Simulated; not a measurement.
Step by step: formation energy of IrOs3 (Cu3Au type, Pm-3m) from the elements

Subject: the formation energy of IrOs3 (Cu3Au type, Pm-3m) from the elements. Reaction: Ir (fcc) + 3 Os (hcp) → IrOs3 (Cu3Au type). The sign is products less reactants. The value is per atom of the solid.

IrOs3 (Cu3Au type, Pm-3m), 4 atoms in the cell; this is a structure built by hand that this text hasn't matched to a measured one; spin state with PBE: run without spin. Conventional cell: a = b = c = 3.8576 Å, α = β = γ = 90.00°.

Setting: static, neutral cells (PAW) whose structures rest at the PBE level. The program runs with its default PAW set. Other levels take these structures. The lattices are those relaxed with PBE, so at other levels the solids can be strained, which adds to the spread. A dispersion term (D3(BJ), or D4 for r2SCAN) was computed beside these levels and is taken off wherever the name lacks it. The runs are scalar-relativistic, without spin-orbit coupling.

Total energies of the cells in eV, at zero smearing width. They compare only within one column; the weights balance every element.

```tsv
cell	atoms	weight	PBE	PBE+D3(BJ)
IrOs3 (Cu3Au type)	4	+1	-46088.63648	-46091.27039
Ir (fcc)	1	−1	-11935.31051	-11936.02681
Os (hcp)	2	−3/2	-22769.09540	-22770.37700
```

PBE: (-46088.63648) − (-11935.31051) − 3/2 × (-22769.09540) = 0.317 eV; dividing by 4 atoms gives 0.08 eV/atom.

PBE+D3(BJ): (-46091.27039) − (-11936.02681) − 3/2 × (-22770.37700) = 0.322 eV; dividing by 4 atoms gives 0.08 eV/atom.

What follows from the PBE value: A formula unit of IrOs3 has 4 atoms, so it forms with 0.0793 × 4 = 0.317 eV, or 30.6 kJ/mol at 96.485 kJ/mol per eV.
